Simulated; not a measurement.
A geometry from early in the relaxation of the (110) surface of bcc Fe, ferromagnetic, one row in 4 of the top plane missing (bottom of the slab: a bare face, its two planes held).

```
CELL_PARAMETERS angstrom
      2.45146     0.00000     0.00000
     -3.26861     9.24503     0.00000
      0.00000     0.00000    26.50000
ATOMIC_POSITIONS crystal
  Fe 0.50000 0.12500 0.31117
  Fe 0.50000 0.37500 0.31117
  Fe 0.50000 0.62500 0.31117
  Fe 0.50000 0.87500 0.31117
  Fe 0.00000 0.25000 0.38670
  Fe 0.00000 0.50000 0.38670
  Fe 0.00000 0.75000 0.38670
  Fe 0.00000 0.00000 0.38670
  Fe 0.50000 0.37500 0.46223
  Fe 0.50000 0.62500 0.46223
  Fe 0.50000 0.87500 0.46223
  Fe 0.50000 0.12500 0.46223
  Fe 0.00000 0.50000 0.53777
  Fe 0.00000 0.75000 0.53777
  Fe 0.00000 0.00000 0.53777
  Fe 0.00000 0.25000 0.53777
  Fe 0.50000 0.62500 0.61330
  Fe 0.50000 0.87500 0.61330
  Fe 0.50000 0.12500 0.61330
  Fe 0.50000 0.37500 0.61330
  Fe 0.00000 0.00000 0.68883
  Fe 0.00000 0.25000 0.68883
  Fe 0.00000 0.50000 0.68883
```

Slab: 23 atoms, 10.0 Å thick at the start (thin: gaps and levels are the slab's own); k 16x4x1, smearing 0.1 eV, dipole-corrected; one frame; symmetry of the start imposed; spin-polarised, no spin-orbit, no U.

Which of the free atoms feel forces over three tenths of the largest in PBE, and what are they? Held atoms (counted from 1): 1, 2, 3, 4, 5, 6, 7, 8.



| atom | Fx (eV/Å) | Fy | Fz |
|---|---|---|---|
| Fe17 | 0.28 | 0.17 | 0.32 |
| Fe18 | -0.28 | -0.17 | 0.32 |
| Fe21 | 0.21 | 0.10 | -0.39 |
| Fe23 | -0.21 | -0.10 | -0.39 |
| Fe19 | -0.01 | -0.14 | 0.17 |
| Fe20 | 0.01 | 0.14 | 0.17 |
| Fe16 | 0.00 | 0.00 | -0.18 |
| Fe13 | -0.02 | -0.01 | -0.14 |
| Fe15 | 0.02 | 0.01 | -0.14 |
